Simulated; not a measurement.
Unnamed-code run on Mg₂Zn (Cmcm, 6 atoms in the cell): self-consistent single point.

Computed with LDA (PW92), PAW files made with PBE (plane waves; the unnamed code).

```yaml
crystal:
  lattice:
    - [4.75342, -2.51125, 0.00000]
    - [4.75342, 2.51125, 0.00000]
    - [0.00000, 0.00000, 4.73874]
  atoms:
    - { symbol: Mg, position: [0.35113, 0.95921, 0.75000] }
    - { symbol: Mg, position: [0.64887, 0.04079, 0.25000] }
    - { symbol: Mg, position: [0.95921, 0.35113, 0.25000] }
    - { symbol: Mg, position: [0.04079, 0.64887, 0.75000] }
    - { symbol: Zn, position: [0.67546, 0.32454, 0.75000] }
    - { symbol: Zn, position: [0.32454, 0.67546, 0.25000] }
```

Reference input (self-consistent single point, DFT, PBEsol, plane waves, PAW files made with PBE): kpoints.mp_grid.grid = 5 5 5; hamiltonian.xc = pbesol; hamiltonian.pseudopotentials = {kind: paw} (the program's default PAW files); scf.occupations.method = gaussian; scf.occupations.width = 0.272 eV. This run's input differs from it in these lines:

Unnamed-code input:
```diff
@@ -16,3 +16,3 @@
 hamiltonian:
-  xc: pbesol
+  xc: lda
   pseudopotentials: { paw: { folder: ./paw }, kind: paw }
```

Output, abridged:

```
SCF iter   1: F=—  HF=-14100.178657 eV  |F-HF|=—  |Δ(HF+E_count)|=         —  Δρ=6.99e-2  dr2=4.48e0  ethr=3.10e-3  ⟨swp⟩=8.9  Hψ=4966  notcnv=0
all-band conjugate gradients solve this SCF's bands
preconditioner: auto → Kerker (q_TF=auto, 2.481 Å⁻¹)
SCF iter   2: F=—  HF=-14099.344428 eV  |F-HF|=—  |Δ(HF+E_count)|=   8.34e-1  Δρ=2.54e-2  dr2=2.76e-1  ethr=3.10e-3  ⟨swp⟩=2.1  Hψ=1863  notcnv=0  defer=27
   [... lines left out ...]
SCF iter   5: F=—  HF=-14099.086329 eV  |F-HF|=—  |Δ(HF+E_count)|=   5.47e-3  Δρ=1.64e-3  dr2=1.56e-3  ethr=3.28e-5  ⟨swp⟩=2.0  Hψ=1687  notcnv=0  defer=28
SCF iter   6: F=—  HF=-14099.086043 eV  |F-HF|=—  |Δ(HF+E_count)|=   2.86e-4  Δρ=2.81e-4  dr2=8.86e-5  ethr=2.44e-6  ⟨swp⟩=2.0  Hψ=1320  notcnv=0  defer=28
SCF iter   7: F=—  HF=-14099.086021 eV  |F-HF|=—  |Δ(HF+E_count)|=   2.26e-5  Δρ=6.38e-5  dr2=3.67e-6  ethr=1.38e-7  ⟨swp⟩=2.3  Hψ=1853  notcnv=0  defer=28
SCF iter   8: F=-14099.086019 eV  HF=-14099.086019 eV  |F-HF|=5.85e-8  |Δ(HF+E_count)|=   1.69e-6  Δρ=1.00e-5  dr2=8.33e-8  ethr=1.56e-10  ⟨swp⟩=9.5  Hψ=6019  notcnv=0
SCF 1 converged in 8 iterations: F = -14099.086019 eV  dr2 = 8.33e-8
Free energy (F): -14099.086019 eV
Internal energy: -14098.996267 eV  (E = F + TS)
E sigma→0 (E₀):  -14099.041143 eV
Entropy (-TS):   -0.089752 eV (-14.959 meV/atom)
Fermi energy:    7.425442 eV
--- Forces (eV/Å), atoms counted from 1 ---
  atom   1  Mg    -0.08093992    -0.01791545     0.00000000
  atom   2  Mg     0.08093992     0.01791545    -0.00000000
  atom   3  Mg    -0.08093992     0.01791545     0.00000000
  atom   4  Mg     0.08093992    -0.01791545    -0.00000000
  atom   5  Zn     0.00000000     0.01222737    -0.00000000
  atom   6  Zn     0.00000000    -0.01222737     0.00000000
--- Stress (GPa, compression-positive) ---
       -1.978747       0.000000      -0.000000
        0.000000      -3.171275      -0.000000
       -0.000000      -0.000000      -1.151361
  P = ⅓ Tr σ = -2.1005 GPa (-21.005 kbar)
  The stress holds the Pulay correction. Without it, at fixed plane waves, as pw.x and ABINIT print it: P = -2.1190 GPa
```

The run converged in 8 iterations. Against the reference run the pressure goes from 0.08 to -2.10 GPa and the largest force goes from 0.036 to 0.083 eV/Å.

The starting cell comes from a database of computed structures (which also holds hypothetical and non-ambient phases and stackings), without a prior relaxation at this level. The unnamed code's pressure includes its estimate of the finite-basis (Pulay) stress.
